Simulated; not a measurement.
The parent structure is PbTiO3 (space group P4mm, No. 99).

```cif
data_O3PbTi
_chemical_formula_sum 'Ti1 Pb1 O3'
_space_group_name_H-M_alt 'P 1'
_space_group_IT_number 1
_cell_length_a 3.84262
_cell_length_b 3.84262
_cell_length_c 4.48585
_cell_angle_alpha 90.000
_cell_angle_beta 90.000
_cell_angle_gamma 90.000
loop_
_space_group_symop_operation_xyz
  'x, y, z'
loop_
_atom_site_label
_atom_site_type_symbol
_atom_site_fract_x
_atom_site_fract_y
_atom_site_fract_z
_atom_site_occupancy
Ti1 Ti 0.50000 0.50000 0.47505 1
Pb1 Pb 0.00000 0.00000 0.02357 1
O1 O 0.50000 0.50000 0.86318 1
O2 O 0.50000 0.00000 0.37210 1
O3 O 0.00000 0.50000 0.37210 1
```

Level of theory: r2SCAN, PAW, cutoff 500 eV, spin-orbit coupling left out, earlier PAW set.

For the base:

* **Gap character**: indirect, X → Z
* **Band gap**: 2.16 eV
* **Hole mass**: 0.34, 0.60, 1.0 mₑ (at X)

One thing is altered: the cell is scaled by 1.0526 in all directions; the atoms relax in the strained cell.

**Question.** What happens to the gap character?

**Answer.** The gap character becomes indirect, X → Γ (base: indirect, X → Z). In the base the conduction band is nearly degenerate at the two points (2.159 eV above the valence band edge at Z, 2.164 eV at Γ), so its label X → Z is a close call.

**Question.** Estimate the effect on the band gap.

**Answer.** The band gap rises by 0.19 eV (2.16 eV → 2.35 eV).

**Question.** Estimate the effect on the hole mass.

**Answer.** The hole mass (principal values) becomes 0.56, 0.79, 1.3 mₑ (at X) (base: 0.34, 0.60, 1.0 mₑ (at X)).

Spin-orbit coupling, missing from the scalar runs, can matter with Pb. Masses are band curvatures over ±0.01 Å⁻¹ around the edge. Whether these cells are dynamically stable was not tested. The final runs are not spin-polarised.
